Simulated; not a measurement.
Here is the system:

End structure of H on the 1x1 (100) surface of fcc Cu, one in a 2x2 cell, started at the site 'hollow Cu-Cu-Cu-Cu over Cu at depth 1.8 Å':

```xyz
17
Lattice="5.1336 0.0000 0.0000 0.0000 5.1336 0.0000 0.0000 0.0000 24.5000" Properties=species:S:1:pos:R:3 pbc="T T T"
Cu     1.2834     1.2834     9.5761
Cu     1.2834     3.8502     9.5761
Cu     3.8502     1.2834     9.5761
Cu     3.8502     3.8502     9.5761
Cu     0.0000     0.0000    11.3366
Cu     0.0000     2.5668    11.3366
Cu     2.5668     0.0000    11.3366
Cu     2.5668     2.5668    11.3366
Cu     1.2834     1.2834    13.0990
Cu     1.2834     3.8502    13.1487
Cu     3.8502     1.2834    13.1487
Cu     3.8502     3.8502    13.2345
Cu     0.0176     0.0176    14.9518
Cu     0.0176     2.5492    14.9518
Cu     2.5492     0.0176    14.9518
Cu     2.5492     2.5492    14.9518
H      1.2834     1.2834    15.5358
```

Model: 17-atom slab, 5.3 Å thick at the start under the adsorbate (thin: gaps and levels are the slab's own), 6x6x1 mesh, Fermi-Dirac 0.1 eV, dipole correction, 8 atoms held, the rest relaxed; symmetry of the start imposed; no spin, no spin-orbit, no U, no dispersion correction. At the end it is bonded to 4 Cu. In PBE it is, or lies within 0.03 eV of, the lowest of the starts that converged.

A negative adsorption energy means that the adsorbate is more stable on the surface than in its reference.

Task: Give the work function of the top face at the level PBE.

Result: 4.54 eV

Task: Predict the change of the step from the bottom to the top vacuum level, against the clean slab from PBE.

Result: 0.014 eV

Task: Estimate the adsorption energy against ½ H2(g) that PBE returns for this input.

Result: -0.15 eV
